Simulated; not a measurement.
# C54 TiSi2 (1 0 0) on germanium (0 0 1), P on 1 of 2 substrate sites at each interface (film strained to the substrate, started from cuts of the bulks and a machine-learned relaxation; slabs Ge22P2 and Si16Ti8, which can lie off the formulas)

A periodic stack without vacuum, C54 TiSi2 (1 0 0) on germanium (0 0 1), P on 1 of 2 substrate sites at each interface (film strained to the substrate, started from cuts of the bulks and a machine-learned relaxation; slabs Ge22P2 and Si16Ti8, which can lie off the formulas): substrate slab Ge22P2, film Si16Ti8, surface cells [[0, -1], [2, 1]] and [[-1, -1], [1, 0]], film strained by -4.8 and -1.5 %, outermost planes Ge/Ge and SiTi/SiTi as cut, which need not be the usual terminations and can put a slab off its formula.

The start was prepared with a machine-learned potential, and the result is one local minimum, with the in-plane cell held and forces under 0.04 eV/Å; the film can end far from its bulk form.

All values below come from PBE (plane waves to 420 eV, PAW). No spin–orbit coupling; the runs are not spin-polarised; PBE gaps are too small against experiment. Its k-point mesh 5×5×1, Fermi–Dirac width 0.05 eV.

The interface area is 33.2 Å². The period is 27.85 Å and the heights between the nearest atoms of the two slabs at the two interfaces is 0.90 and 1.83 Å. The Ge–Si contacts across the interfaces within 1.22 times the sum of covalent radii is 5, mean 2.62 Å and the P–Ti contacts across the interfaces within 1.22 times the sum of covalent radii is 3, mean 2.61 Å. The Ge–Ti contacts across the interfaces within 1.22 times the sum of covalent radii is 3, mean 2.77 Å and the P–Si contacts across the interfaces within 1.22 times the sum of covalent radii is 2, mean 2.45 Å.

```
CELL_PARAMETERS angstrom
      5.75502    -0.00376     0.23944
     -0.00321     5.75758     0.16713
      2.37645     2.02483    28.04370
ATOMIC_POSITIONS crystal
  Ge 0.98676 0.06336 0.08189
  Ge 0.47844 0.56402 0.08343
  P  0.34131 0.25569 0.04277
  Ge 0.72327 0.87684 0.02891
  Ge 0.42500 0.01380 0.18419
  Ge 0.92064 0.50790 0.18912
  Ge 0.71145 0.29767 0.13451
  Ge 0.19102 0.78108 0.13573
  Ge 0.85925 0.95991 0.28999
  Ge 0.35871 0.46377 0.29033
  Ge 0.14599 0.23270 0.23872
  Ge 0.63736 0.73950 0.23820
  Ge 0.29585 0.91603 0.39324
  Ge 0.79539 0.40730 0.39413
  Ge 0.57975 0.18846 0.34132
  Ge 0.07526 0.68536 0.34252
  Ge 0.73161 0.84746 0.49742
  Ge 0.22367 0.37474 0.49767
  Ge 0.01208 0.13325 0.44677
  Ge 0.51147 0.63552 0.44414
  P  0.23723 0.89462 0.61528
  Ge 0.68625 0.26660 0.60677
  Ge 0.46155 0.09978 0.54500
  Ge 0.95542 0.59786 0.55360
  Si 0.58089 0.38646 0.70055
  Si 0.21771 0.68103 0.70433
  Si 0.71640 0.69483 0.74332
  Si 0.03605 0.32854 0.74332
  Si 0.02164 0.82946 0.78640
  Si 0.67505 0.15868 0.78605
  Si 0.27868 0.27229 0.65333
  Si 0.57100 0.83730 0.65571
  Si 0.45915 0.28763 0.87299
  Si 0.13449 0.61227 0.87178
  Si 0.58312 0.60603 0.91761
  Si 0.93581 0.26100 0.91875
  Si 0.90954 0.69379 0.95603
  Si 0.57116 0.10096 0.95936
  Si 0.15734 0.13921 0.83009
  Si 0.48713 0.80564 0.82982
  Ti 0.90709 0.04028 0.68888
  Ti 0.37938 0.01744 0.73848
  Ti 0.35000 0.49234 0.78581
  Ti 0.93931 0.57207 0.64761
  Ti 0.79704 0.95024 0.87278
  Ti 0.26258 0.93170 0.91627
  Ti 0.24016 0.40390 0.96334
  Ti 0.82213 0.47128 0.82927
```
